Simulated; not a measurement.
Start of a relaxation of (GaAs)2/(InAs)6 zinc blende (001) superlattice on GaAs:

```
CELL_PARAMETERS angstrom
      4.06417     0.00000     0.00000
      0.00000     4.06417     0.00000
      0.00000     0.00000    25.20783
ATOMIC_POSITIONS crystal
  Ga 0.00000 0.00000 0.00000
  As 0.50000 0.00000 0.05694
  Ga 0.50000 0.50000 0.11389
  As 0.00000 0.50000 0.17083
  In 0.00000 0.00000 0.23518
  As 0.50000 0.00000 0.29954
  In 0.50000 0.50000 0.36389
  As 0.00000 0.50000 0.42824
  In 0.00000 0.00000 0.49259
  As 0.50000 0.00000 0.55694
  In 0.50000 0.50000 0.62130
  As 0.00000 0.50000 0.68565
  In 0.00000 0.00000 0.75000
  As 0.50000 0.00000 0.81435
  In 0.50000 0.50000 0.87870
  As 0.00000 0.50000 0.94306
```

Level of theory: PBE (plane waves to 420 eV, PAW). Spin–orbit coupling is left out. Its k-point mesh 8×8×2, Fermi–Dirac width 0.01 eV.

Held fixed: cell quantities a, b, angles; free forces relaxed under 0.02 eV/Å.

Task: What does it relax into, and how much energy is released?

Result: The energy falls by 0.059 eV, and the end has space group P-4m2, which the start had and the run cannot lower.

```
CELL_PARAMETERS angstrom
      4.06417     0.00000     0.00000
      0.00000     4.06417     0.00000
      0.00000     0.00000    25.65175
ATOMIC_POSITIONS crystal
  Ga 0.00000 0.00000 0.00081
  As 0.50000 0.00000 0.05694
  Ga 0.50000 0.50000 0.11308
  As 0.00000 0.50000 0.16861
  In 0.00000 0.00000 0.23373
  As 0.50000 0.00000 0.29829
  In 0.50000 0.50000 0.36293
  As 0.00000 0.50000 0.42760
  In 0.00000 0.00000 0.49227
  As 0.50000 0.00000 0.55694
  In 0.50000 0.50000 0.62162
  As 0.00000 0.50000 0.68629
  In 0.00000 0.00000 0.75096
  As 0.50000 0.00000 0.81560
  In 0.50000 0.50000 0.88016
  As 0.00000 0.50000 0.94528
```
